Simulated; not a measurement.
Worked example: self-consistent single point of NiSb (P1, 4 atoms in the cell) in the unnamed code

Method of the run: PBE (plane waves, PAW; the unnamed code).

Input as run:

Unnamed-code input:
```yaml
# NiSb
crystal:
  lattice:
    - [3.92967000, 0.00000000, 0.00000000]
    - [-1.96483500, 3.40319400, 0.00000000]
    - [0.00000000, 0.00000000, 5.11619000]
  atoms:
    - { symbol: Ni, position_ang: [-0.01781319, -0.01070645, 0.00795056] }
    - { symbol: Ni, position_ang: [-0.00985758, 0.00527835, 2.57838069] }
    - { symbol: Sb, position_ang: [0.03060623, 2.27199614, 1.27716986] }
    - { symbol: Sb, position_ang: [1.96189954, 1.13662596, 3.81078389] }
basis:
  ecutwfc: 30.9 Ry
kpoints:
  mp_grid: { grid: [5, 5, 4] }
hamiltonian:
  xc: pbe
  pseudopotentials: { kind: paw }
scf:
  occupations: { method: gaussian, width: 0.02 Ry }
output:
  forces: true
  eigenvalues: true
  stress: true
```

Output, abridged:

```
WARN dft: RAYON_NUM_THREADS=1 ignored (pool sized by the plan → 1); use --threads N
Pseudopotentials: kind: paw
Pseudopotential: Ni, paw, valence charge 18
Pseudopotential: Sb, paw, valence charge 15
Crystal: 4 atoms, lattice volume = 68.421 Å³
Basis set: ecut = 420.4159175005146 eV, 1385 PW (Γ), exchange–correlation on 54×54×72 points (8 copies of the dense FFT grid, shifted against one another)
Bands: 40, of which v1, the nominal top of the filled ones, is band 33 counted from 1 (32 counted from 0)
Symmetry: 1 space group operations
Space group: P1 (ITA 1), of the structure as read, at distance tolerance 4.1e-5 Å
k-points: 51 of 100 (time reversal used)
Initial density: superposition of atomic densities (neutral atoms: chi_scale 0, normalization atom), corrected by the library's trained network
Initial wavefunctions: pseudopotential atomic-orbital guess
Eigensolver: davidson
Functional: x = pbe(κ = 0.804, μ = 0.2195149727645171), c = pbe(β = 0.06672455060314922)
SCF iter   1: F=—  HF=-24649.429466 eV  |F-HF|=—  |Δ(HF+E_count)|=         —  Δρ=3.91e-3  dr2=4.94e-3  ethr=1.77e-3  ⟨swp⟩=6.1  Hψ=7768  notcnv=0
all-band conjugate gradients solve this SCF's bands
preconditioner: auto → Kerker (q_TF=auto, 2.712 Å⁻¹)
SCF iter   2: F=—  HF=-24649.429032 eV  |F-HF|=—  |Δ(HF+E_count)|=   4.34e-4  Δρ=1.36e-3  dr2=4.88e-4  ethr=7.48e-6  ⟨swp⟩=2.0  Hψ=3990  notcnv=0
SCF iter   3: F=—  HF=-24649.429138 eV  |F-HF|=—  |Δ(HF+E_count)|=   1.06e-4  Δρ=5.15e-4  dr2=1.42e-4  ethr=7.39e-7  ⟨swp⟩=2.3  Hψ=2680  notcnv=0
SCF iter   4: F=—  HF=-24649.429159 eV  |F-HF|=—  |Δ(HF+E_count)|=   2.11e-5  Δρ=1.03e-4  dr2=9.43e-6  ethr=2.15e-7  ⟨swp⟩=1.8  Hψ=2071  notcnv=0
SCF iter   5: F=—  HF=-24649.429153 eV  |F-HF|=—  |Δ(HF+E_count)|=   6.33e-6  Δρ=3.67e-5  dr2=6.13e-7  ethr=1.43e-8  ⟨swp⟩=2.0  Hψ=2685  notcnv=0
SCF iter   6: F=-24649.429153 eV  HF=-24649.429153 eV  |F-HF|=3.33e-8  |Δ(HF+E_count)|=   1.68e-9  Δρ=9.46e-6  dr2=5.74e-8  ethr=1.52e-10  ⟨swp⟩=8.7  Hψ=10130  notcnv=0
SCF 1 converged in 6 iterations: F = -24649.429153 eV  dr2 = 5.74e-8
SCF converged after 6 iterations
Free energy (F): -24649.429153 eV
Harris-Foulkes:  -24649.429153 eV  (|F-HF|=3.33e-8)
Internal energy: -24649.334842 eV  (E = F + TS)
E sigma→0 (E₀):  -24649.381998 eV
Entropy (-TS):   -0.094311 eV (-23.578 meV/atom)
Fermi energy:    15.320617 eV
--- Per-component energies (eV) ---
  E_band       = -861.944832
  E_kinetic    = 988.380142
  E_local      = -11077.287912  (includes V_loc(G=0)·N_el)
  E_nonlocal   = 2007.395451
  E_hartree    = 4848.089543
  E_xc         = -448.635047
  E_vxc        = -414.398160  (∫ρ·V_xc dr)
  E_paw        = -12422.791540  (= ΣΔE_a)
  E_vpaw       = -2062.196974  (= ΣTr[D̂ρ^β])
  E_aug_tail   = 0.000958  (compensation charges beyond the density's cutoff)
  E_ewald      = -8544.486437
  E_smearing   = -0.094311  (= −TS)
  E_closure    = 0.000000  (closes the sum)
  Σ components = -24649.429153   (vs F -24649.429153, Δ=0.00e0)
--- Forces (eV/Å), atoms counted from 1 ---
  atom   1  Ni     0.20996702     0.07808697    -0.02845021
  atom   2  Ni     0.16552759     0.00783417    -0.19960328
  atom   3  Sb    -0.33741623    -0.05933584    -0.00881936
  atom   4  Sb    -0.03807404    -0.02658544     0.23686984
  max |Σ_I F_I| component: 4.34e-6 eV/Å
--- Stress (GPa, compression-positive) ---
        4.526386       0.544763      -0.062540
        0.544763       4.412476      -0.019756
       -0.062540      -0.019756       4.019667
  P = ⅓ Tr σ = 4.3195 GPa (43.195 kbar)
  The stress holds the Pulay correction. Without it, at fixed plane waves, as pw.x and ABINIT print it: P = 4.2536 GPa
--- Band table (eV; the first three rows and the last of 51) ---
  k-point 0: bands = ["-88.0141", "-87.9695", "-48.4596", "-48.4451", "-48.4247", "-48.4109", "-48.3946", "-48.3299", "-13.9539", "-13.9473", "-13.9310", "-13.9138", "-13.8952", "-13.8947", "-13.8945", "-13.8933", "-13.8897", "-13.8882", "2.3011", [...]
  k-point 1: bands = ["-88.0139", "-87.9697", "-48.4594", "-48.4448", "-48.4143", "-48.4100", "-48.3948", "-48.3415", "-13.9484", "-13.9434", "-13.9283", "-13.9160", "-13.9115", "-13.9113", "-13.8898", "-13.8896", "-13.8816", "-13.8810", "2.6579", [...]
  k-point 2: bands = ["-88.0138", "-87.9698", "-48.4592", "-48.4446", "-48.4117", "-48.3952", "-48.3946", "-48.3596", "-13.9341", "-13.9322", "-13.9316", "-13.9297", "-13.9228", "-13.9205", "-13.8833", "-13.8831", "-13.8817", "-13.8816", "3.6544", [...]
  k-point 50: bands = ["-88.0139", "-87.9696", "-48.4596", "-48.4451", "-48.4143", "-48.4102", "-48.3950", "-48.3415", "-13.9519", "-13.9411", "-13.9327", "-13.9149", "-13.9040", "-13.9003", "-13.8881", "-13.8855", "-13.8792", "-13.8775", "4.0584", [...]
```

The run converged in 6 iterations.

The starting cell comes from a database of computed structures (which also holds hypothetical and non-ambient phases and stackings), without a prior relaxation at this level. Its atoms were displaced at random from the sites of space group no. 194. Spin-orbit coupling is off. Spin polarisation is off. With a pressure of about 4 GPa the cell is away from its equilibrium volume at this level. The unnamed code's pressure includes its estimate of the finite-basis (Pulay) stress.
